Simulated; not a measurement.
Here is the system:

```
Mg2Sn
1.0
    0.00000     3.40809     3.40809
    3.40809     0.00000     3.40809
    3.40809     3.40809     0.00000
Mg Sn
2 1
Direct
  0.25000   0.25000   0.25000
  0.75000   0.75000   0.75000
  0.00000   0.00000   0.00000
```

Level of theory: PBE, rigid bands (plane waves, PAW, scalar-relativistic). Condition of this run: functional PBE, cell relaxed with it. Cell: cell and atoms relaxed with PBE.

Is this a good metal at this level?

No gap shows at this level, but r2SCAN opens one on the same cell, so the missing gap may be the functional's error (that test had no spin-orbit coupling). N(E_F) = 0.28 states/eV a cell at 300 K and the Drude plasma energy along the best axis is 1.09 eV, against 9 to 13 eV for Cu, Ag and Al at such levels.

Spin-orbit coupling is left out; it can open or close a small gap.
